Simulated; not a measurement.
## (Al,Mg,Si)N: Al$_{6}$MgN$_{8}$Si

A 16-atom cell of (Al,Mg,Si)N started in the wurtzite structure, site fractions Al 0.750, Mg 0.125, Si 0.125, short-range order -0.13 in the first shell of the mixed sites (0 is random, a negative value favours unlike neighbours), space group Cm at the end.

Values marked by level come from PBE (plane waves to 420 eV, PAW); HSE06 (plane waves to 420 eV, PAW). Geometries and values that name no level are of the first. No spin–orbit coupling; PBE gaps are too small against experiment. Its k-point mesh 5×5×4, Fermi–Dirac width 0.01 eV. HSE06 ran on meshes of its own (3×3×3); its edges and gaps are taken over the mesh and over extra points off it, mostly where PBE has its edges.

The volume per atom comes out as 10.70 Å³ and the Al–N bonds comes out as 1.910 Å on average, from 1.846 to 1.970 (24). The Mg–N bonds is 2.016 Å on average, from 1.991 to 2.032 (4) and the N–Si bonds comes out as 1.803 Å on average, from 1.771 to 1.837 (4). The PBE gap over the mesh and listed points off it is 3.54 eV. The HSE06 gap (3×3×3 mesh) comes out as 4.88 eV.

```
Al6MgN8Si
1.0
   -3.14835    -0.01317    -5.01993
    3.14834    -0.01319    -5.01992
    3.14836    -5.41428    -0.01424
Mg Si Al N
1 1 6 8
Cartesian
 -0.00001  -1.84292  -7.52502
  0.00000  -1.77601  -2.53838
  1.51803  -4.52586  -7.54254
  1.63033  -4.51268  -2.52261
 -1.53748  -0.92143  -5.02586
  1.53747  -0.92144  -5.02587
  0.00001  -3.60732  -5.01575
  3.14835  -3.64897  -5.06047
 -0.00001  -1.82980  -5.51530
  3.14834  -1.80791  -5.72449
  1.55220  -4.52818  -5.62868
  4.74450  -4.52818  -5.62867
  1.43800  -0.91175  -3.10524
  1.71035  -0.92493  -8.12516
  3.14836  -3.69653  -3.19859
  3.14835  -3.55384  -8.06922
```
